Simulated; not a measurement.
Reference: GaN (P6_3mc), PBE with spin-orbit coupling, rigid bands (plane waves, PAW); axes and stresses refer to this cell.

```
GaN
1.0
    3.18259     0.00000     0.00000
   -1.59130     2.75620     0.00000
    0.00000     0.00000     5.18543
Ga N
2 2
Cartesian
  0.00000   1.83747  -0.00419
  1.59130   0.91873   2.58852
  0.00000   1.83747   1.94873
  1.59130   0.91873   4.54144
```

- hole mass along x = 1.46 mₑ
- hole conductivity mass = 1.56 mₑ
- band gap = 1.93 eV

**Question.** Change: biaxial stress in the c plane of -12 GPa (compression positive). What happens to hole mass along x, hole conductivity mass, band gap?

**Answer.** hole mass along x increases to 1.83 mₑ; hole conductivity mass drops to 0.69 mₑ; band gap shrinks to 1.53 eV.

**Question.** Change: biaxial stress in the c plane of -8 GPa (compression positive). What happens to hole mass along x, hole conductivity mass, band gap?

**Answer.** hole mass along x rises to 1.89 mₑ; hole conductivity mass decreases to 0.81 mₑ; band gap falls to 1.69 eV.

**Question.** Change: uniaxial stress along a of -8 GPa (compression positive). What happens to hole mass along x, hole conductivity mass, band gap?

**Answer.** hole mass along x goes up to 1.89 mₑ; hole conductivity mass decreases to 1.04 mₑ; band gap decreases to 1.77 eV.

**Question.** Change: uniaxial stress along c of -8 GPa (compression positive). What happens to hole mass along x, hole conductivity mass, band gap?

**Answer.** hole mass along x shrinks to 1.17 mₑ; hole conductivity mass decreases to 1.38 mₑ; band gap falls to 1.72 eV.

**Question.** Change: uniaxial stress along c of 16 GPa (compression positive). What happens to hole mass along x, hole conductivity mass, band gap?

**Answer.** hole mass along x grows to 1.75 mₑ; hole conductivity mass decreases to 0.66 mₑ; band gap moves little, to 1.98 eV.

**Question.** Change: uniaxial stress along c of 8 GPa (compression positive). What happens to hole mass along x, hole conductivity mass, band gap?

**Answer.** hole mass along x rises to 1.87 mₑ; hole conductivity mass falls to 0.81 mₑ; band gap rises to 1.99 eV.

Masses are for dilute carriers at 300 K, harmonic means over directions unless an axis is named. Cells and atoms were relaxed with PBEsol, the bands computed with PBE on those geometries. Stresses and pressures are the targets of the PBEsol relaxation.  The structure type is held under load, also where the real crystal would transform.
